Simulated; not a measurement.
Consider this model of amorphous Hf10Zr10O40 on rock-salt TiN (001). Atoms 1 to 64 are the crystal's; the lateral cell is the crystal's, and c was relaxed. No test for moments was run.

```yaml
crystal:
  lattice:
    - [8.49380, 0.00000, 0.00000]
    - [0.00000, 8.49380, 0.00000]
    - [0.00000, 0.00000, 20.09181]
  atoms:
    - { symbol: N, position: [0.25237, 0.24480, 0.01330] }
    - { symbol: N, position: [0.00771, 0.99228, 0.00604] }
    - { symbol: N, position: [0.25377, 0.74539, 0.01217] }
    - { symbol: N, position: [0.00128, 0.49291, 0.00956] }
    - { symbol: N, position: [0.74995, 0.24365, 0.00432] }
    - { symbol: N, position: [0.50612, 0.99506, 0.01031] }
    - { symbol: N, position: [0.75429, 0.74453, 0.00808] }
    - { symbol: N, position: [0.49970, 0.49412, 0.00494] }
    - { symbol: N, position: [0.25556, 0.99434, 0.11527] }
    - { symbol: N, position: [0.00409, 0.24353, 0.11492] }
    - { symbol: N, position: [0.25413, 0.49359, 0.11584] }
    - { symbol: N, position: [0.00494, 0.74311, 0.11400] }
    - { symbol: N, position: [0.75504, 0.99409, 0.11498] }
    - { symbol: N, position: [0.50440, 0.24424, 0.11401] }
    - { symbol: N, position: [0.75436, 0.49303, 0.11450] }
    - { symbol: N, position: [0.50483, 0.74380, 0.11403] }
    - { symbol: N, position: [0.25618, 0.24399, 0.22273] }
    - { symbol: N, position: [0.00690, 0.99302, 0.22036] }
    - { symbol: N, position: [0.25656, 0.74332, 0.22146] }
    - { symbol: N, position: [0.00605, 0.49293, 0.22263] }
    - { symbol: N, position: [0.75627, 0.24322, 0.22078] }
    - { symbol: N, position: [0.50690, 0.99335, 0.22076] }
    - { symbol: N, position: [0.75649, 0.74259, 0.21925] }
    - { symbol: N, position: [0.50599, 0.49329, 0.22079] }
    - { symbol: N, position: [0.26002, 0.99421, 0.32979] }
    - { symbol: N, position: [0.00680, 0.24234, 0.32541] }
    - { symbol: N, position: [0.25679, 0.49391, 0.33431] }
    - { symbol: N, position: [0.00728, 0.74260, 0.32257] }
    - { symbol: N, position: [0.75951, 0.99103, 0.32971] }
    - { symbol: N, position: [0.50822, 0.24297, 0.32349] }
    - { symbol: N, position: [0.75689, 0.49107, 0.33043] }
    - { symbol: N, position: [0.50828, 0.74306, 0.32143] }
    - { symbol: Ti, position: [0.01045, 0.24762, 0.01227] }
    - { symbol: Ti, position: [0.26469, 0.99782, 0.01182] }
    - { symbol: Ti, position: [0.01555, 0.73751, 0.01243] }
    - { symbol: Ti, position: [0.24467, 0.49187, 0.01399] }
    - { symbol: Ti, position: [0.49432, 0.24010, 0.01236] }
    - { symbol: Ti, position: [0.74621, 0.99974, 0.01228] }
    - { symbol: Ti, position: [0.49187, 0.75025, 0.01294] }
    - { symbol: Ti, position: [0.75933, 0.48883, 0.01178] }
    - { symbol: Ti, position: [0.00581, 0.99382, 0.11376] }
    - { symbol: Ti, position: [0.25375, 0.24342, 0.11864] }
    - { symbol: Ti, position: [0.00334, 0.49264, 0.11706] }
    - { symbol: Ti, position: [0.25486, 0.74486, 0.11774] }
    - { symbol: Ti, position: [0.50523, 0.99401, 0.11658] }
    - { symbol: Ti, position: [0.75462, 0.24341, 0.11501] }
    - { symbol: Ti, position: [0.50497, 0.49391, 0.11503] }
    - { symbol: Ti, position: [0.75506, 0.74383, 0.11362] }
    - { symbol: Ti, position: [0.00535, 0.24221, 0.21985] }
    - { symbol: Ti, position: [0.25666, 0.99413, 0.22211] }
    - { symbol: Ti, position: [0.00578, 0.74387, 0.21832] }
    - { symbol: Ti, position: [0.25658, 0.49354, 0.22140] }
    - { symbol: Ti, position: [0.50687, 0.24369, 0.21870] }
    - { symbol: Ti, position: [0.75756, 0.99271, 0.22220] }
    - { symbol: Ti, position: [0.50714, 0.74299, 0.21790] }
    - { symbol: Ti, position: [0.75559, 0.49280, 0.22098] }
    - { symbol: Ti, position: [0.00928, 0.98908, 0.32309] }
    - { symbol: Ti, position: [0.25998, 0.24894, 0.32449] }
    - { symbol: Ti, position: [0.01089, 0.49558, 0.32445] }
    - { symbol: Ti, position: [0.25849, 0.73943, 0.32364] }
    - { symbol: Ti, position: [0.51063, 0.99220, 0.32217] }
    - { symbol: Ti, position: [0.75430, 0.24434, 0.32375] }
    - { symbol: Ti, position: [0.50299, 0.49398, 0.32405] }
    - { symbol: Ti, position: [0.75629, 0.73827, 0.32200] }
    - { symbol: Hf, position: [0.46459, 0.50235, 0.89442] }
    - { symbol: Hf, position: [0.74236, 0.23651, 0.88125] }
    - { symbol: Hf, position: [0.73973, 0.50360, 0.44252] }
    - { symbol: Hf, position: [0.28191, 0.98796, 0.43623] }
    - { symbol: Hf, position: [0.26059, 0.53907, 0.62724] }
    - { symbol: Hf, position: [0.06028, 0.84846, 0.56973] }
    - { symbol: Hf, position: [0.76807, 0.05495, 0.61477] }
    - { symbol: Hf, position: [0.62044, 0.37354, 0.72951] }
    - { symbol: Hf, position: [0.75217, 0.96979, 0.43592] }
    - { symbol: Hf, position: [0.55260, 0.75275, 0.73464] }
    - { symbol: Zr, position: [0.03335, 0.47261, 0.85472] }
    - { symbol: Zr, position: [0.03589, 0.98845, 0.89816] }
    - { symbol: Zr, position: [0.04465, 0.19283, 0.73301] }
    - { symbol: Zr, position: [0.74510, 0.75172, 0.89916] }
    - { symbol: Zr, position: [0.00709, 0.23882, 0.46622] }
    - { symbol: Zr, position: [0.93647, 0.78815, 0.73164] }
    - { symbol: Zr, position: [0.33730, 0.17867, 0.61268] }
    - { symbol: Zr, position: [0.27005, 0.51606, 0.45496] }
    - { symbol: Zr, position: [0.36941, 0.11010, 0.81630] }
    - { symbol: Zr, position: [0.88273, 0.45100, 0.61969] }
    - { symbol: O, position: [0.26684, 0.01969, 0.90017] }
    - { symbol: O, position: [0.91828, 0.23414, 0.55974] }
    - { symbol: O, position: [0.99341, 0.74083, 0.90497] }
    - { symbol: O, position: [0.50339, 0.49507, 0.43440] }
    - { symbol: O, position: [0.25982, 0.75011, 0.42576] }
    - { symbol: O, position: [0.24124, 0.24015, 0.43106] }
    - { symbol: O, position: [0.75575, 0.49031, 0.90043] }
    - { symbol: O, position: [0.77999, 0.52761, 0.54036] }
    - { symbol: O, position: [0.27522, 0.11206, 0.70701] }
    - { symbol: O, position: [0.01368, 0.98175, 0.78890] }
    - { symbol: O, position: [0.43311, 0.90043, 0.78720] }
    - { symbol: O, position: [0.59289, 0.19078, 0.79278] }
    - { symbol: O, position: [0.39238, 0.70403, 0.66588] }
    - { symbol: O, position: [0.10359, 0.36423, 0.66054] }
    - { symbol: O, position: [0.05450, 0.61400, 0.77764] }
    - { symbol: O, position: [0.20580, 0.66140, 0.54156] }
    - { symbol: O, position: [0.75825, 0.75597, 0.79720] }
    - { symbol: O, position: [0.54670, 0.10038, 0.59153] }
    - { symbol: O, position: [0.87057, 0.32432, 0.79699] }
    - { symbol: O, position: [0.77508, 0.24006, 0.43288] }
    - { symbol: O, position: [0.74176, 0.55794, 0.68974] }
    - { symbol: O, position: [0.75940, 0.73650, 0.42625] }
    - { symbol: O, position: [0.79997, 0.24791, 0.67647] }
    - { symbol: O, position: [0.01135, 0.47169, 0.43676] }
    - { symbol: O, position: [0.98384, 0.23731, 0.90896] }
    - { symbol: O, position: [0.44244, 0.37376, 0.66386] }
    - { symbol: O, position: [0.28791, 0.37449, 0.54927] }
    - { symbol: O, position: [0.01231, 0.00679, 0.43093] }
    - { symbol: O, position: [0.02646, 0.66513, 0.64039] }
    - { symbol: O, position: [0.50048, 0.25960, 0.90437] }
    - { symbol: O, position: [0.71689, 0.88470, 0.68214] }
    - { symbol: O, position: [0.00409, 0.97618, 0.65388] }
    - { symbol: O, position: [0.18334, 0.28628, 0.80510] }
    - { symbol: O, position: [0.51529, 0.53331, 0.79178] }
    - { symbol: O, position: [0.84444, 0.91475, 0.53705] }
    - { symbol: O, position: [0.76946, 0.99880, 0.90093] }
    - { symbol: O, position: [0.23687, 0.49801, 0.90682] }
    - { symbol: O, position: [0.51006, 0.73151, 0.90941] }
    - { symbol: O, position: [0.22125, 0.01515, 0.54328] }
    - { symbol: O, position: [0.51621, 0.99355, 0.43368] }
```

All values below come from PBE, scalar-relativistic without spin-orbit coupling (plane waves to 420 eV, PAW).

The film was packed at random, melted and quenched on the CHGNet potential while the crystal's atoms were held, annealed with the faces free, and all was then relaxed with DFT. O and N atoms were pushed apart under 1.9 Å during the dynamics, to hinder bonds among them. The hot cell started wider than the set density and was brought back towards it in steps. It is the lowest in DFT energy of 8 quenches. It is a model cell: composition and starting density were chosen by hand. No dispersion term was used.

Neighbours within N-N 1.70 Å, N-Ti 2.44 Å, N-Hf 2.71 Å, N-Zr 2.71 Å, N-O 1.64 Å, Ti-Ti 3.12 Å, Ti-Hf 3.23 Å, Ti-Zr 3.27 Å, Ti-O 2.49 Å, Hf-Hf 3.34 Å, Hf-Zr 3.38 Å, Hf-O 2.70 Å, Zr-Zr 3.41 Å, Zr-O 2.86 Å, O-O 1.58 Å count as bonded. Two cations that share two anions don't count as bonded, nor two that share one unless they lie closer than Ti-Ti 3.04 Å, Ti-Hf 3.15 Å, Ti-Zr 3.18 Å, Hf-Hf 3.25 Å, Hf-Zr 3.28 Å, Zr-Zr 3.32 Å.

Q: Which bonds join crystal and film, and how many per nm² of interface (two interfaces a cell)?

A: Ti-O: 16 (11.1 per nm²), N-Hf: 5 (3.5 per nm²), N-Zr: 3 (2.1 per nm²).

Q: Give the coordination and bond lengths of the film's atoms.

A: 
```json
{
 "Mean coordination of Hf by anions": "6.00 (1 with 5, 8 with 6, 1 with 7)",
 "Mean coordination of Zr by anions": "6.30 (1 with 5, 5 with 6, 4 with 7)",
 "Mean coordination of O": "3.27 (5 with 2, 20 with 3, 14 with 4, 1 with 5)",
 "Mean Zr-O bond": "2.182 Å (spread 0.169 Å, 60 counted)",
 "Mean Hf-O bond": "2.128 Å (spread 0.136 Å, 55 counted)",
 "Bond angle at Hf": "mean 103.6°, spread 29.8°",
 "Bond angle at Zr": "mean 102.6°, spread 29.3°",
 "Bond angle at O": "mean 113.6°, spread 22.5°"
}
```
